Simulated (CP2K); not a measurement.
CP2K 2026.2, DFT, PBE, Gaussian and plane waves, DZVP-MOLOPT bases, GTH-PBE potentials: SrZrN2 (from the phase in space group 166, mp-9382), 4 atoms. Basis and mesh were picked for this test and aren't claimed converged.

```json
{
  "cell": "6.23, 6.23, 6.23 Å; 31.4, 31.4, 31.4°",
  "task": "scf",
  "basis": "N=DZVP-MOLOPT-SR-GTH-q5 Sr=DZVP-MOLOPT-SR-GTH-q10 Zr=DZVP-MOLOPT-SR-GTH-q12",
  "GLOBAL/RUN_TYPE": "ENERGY_FORCE",
  "GLOBAL/PRINT_LEVEL": "LOW",
  "QS/METHOD": "GPW",
  "QS/EPS_DEFAULT": "1e-12",
  "MGRID/CUTOFF": "400 Ry",
  "MGRID/REL_CUTOFF": "50 Ry",
  "SCF/SCF_GUESS": "ATOMIC",
  "SCF/EPS_SCF": "1e-06",
  "SCF/MAX_SCF": "150",
  "SCF/DIAGONALIZATION/ALGORITHM": "STANDARD",
  "SCF/ADDED_MOS": "6",
  "SCF/SMEAR/METHOD": "FERMI_DIRAC",
  "SCF/SMEAR/ELECTRONIC_TEMPERATURE": "[K] 300",
  "KPOINTS/SCHEME": "MONKHORST-PACK 6 6 6",
  "KPOINTS/GAMMA_CENTERED": "T",
  "GLOBAL/PREFERRED_DIAG_LIBRARY": "ELPA (default)",
  "MGRID/NGRIDS": "4 (default)",
  "basis_functions": "66"
}
```

One run each.

All on 2 ranks. Base settings, kept where nothing else is said: SCF/MIXING/METHOD = BROYDEN_MIXING, SCF/MIXING/ALPHA = 0.4, SCF/MIXING/NBUFFER = 8, SCF/MIXING/NSKIP = 0 (default), SCF/MIXING/BETA = 0.5 (default). The settings tried:
- SCF/MIXING/ALPHA = 0.05
- SCF/MIXING/METHOD = MULTISECANT_MIXING
- SCF/MIXING/METHOD = DIRECT_P_MIXING, SCF/MIXING/NBUFFER = not set
- SCF/MIXING/ALPHA = 0.1
- SCF/MIXING/NBUFFER = 4
- SCF/MIXING/METHOD = KERKER_MIXING
- SCF/MIXING/NSKIP = 2
- the base settings
- SCF/MIXING/ALPHA = 0.8
- SCF/MIXING/BETA = 1.5

Problem. Which settings need the fewest SCF steps, which the most, and do any fail to converge?

Solution. Fewest SCF steps, with those close behind: SCF/MIXING/ALPHA = 0.8 (11); SCF/MIXING/NBUFFER = 4 (12); the base settings (13). Most among those that reach the base run's result: SCF/MIXING/METHOD = KERKER_MIXING (24); SCF/MIXING/METHOD = DIRECT_P_MIXING, SCF/MIXING/NBUFFER = not set (21). No count from: SCF/MIXING/METHOD = MULTISECANT_MIXING (unfinished when stopped at the time that we allowed, after 56 SCF steps). All the others converged.

| setting | SCF steps | end |
|---|---|---|
| SCF/MIXING/ALPHA = 0.8 | 11 | converged |
| SCF/MIXING/NBUFFER = 4 | 12 | converged |
| the base settings | 13 | converged |
| SCF/MIXING/ALPHA = 0.1 | 15 | converged |
| SCF/MIXING/NSKIP = 2 | 15 | converged |
| SCF/MIXING/ALPHA = 0.05 | 16 | converged |
| SCF/MIXING/BETA = 1.5 | 17 | converged |
| SCF/MIXING/METHOD = DIRECT_P_MIXING, SCF/MIXING/NBUFFER = not set | 21 | converged |
| SCF/MIXING/METHOD = KERKER_MIXING | 24 | converged |

4 planned settings were not run, for want of time.
